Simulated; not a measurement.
## Lattice thermal conductivity of CsCdF₃ in the cubic perovskite structure

Method: a three-phonon Boltzmann calculation with natural isotopes; PBEsol functional, plane-wave PAW; third-order constants from a 40-atom supercell out to 4.2 Å, harmonic mesh 4×4×4, k mesh 8×8×8, scattering mesh 11×11×11. The cell is a database entry relaxed within its symmetry; it need not be the phase found at ambient conditions.

| T (K) | κ (W/m/K) | κ, relaxation time | coherences (mean) |
|---|---|---|---|
| 100 | 4.7 | 4.8 | 0.16 |
| 150 | 3.3 | 3.3 | 0.20 |
| 200 | 2.5 | 2.5 | 0.22 |
| 250 | 2.1 | 2.1 | 0.24 |
| 300 | 1.8 | 1.8 | 0.25 |
| 400 | 1.4 | 1.4 | 0.27 |
| 500 | 1.2 | 1.2 | 0.28 |
| 600 | 1.1 | 1.1 | 0.28 |
| 800 | 0.87 | 0.87 | 0.29 |

```yaml
mean free path below which half of κ is carried at 300 K: 3.6 nm
highest_phonon_frequency: 13.8 THz
exponent n of κ ∝ T⁻ⁿ above 300 K: 0.74
```

Four-phonon, boundary and defect scattering are left out; adding them would lower the computed value.

Whether this phase is the stable one at each condition was not tested.
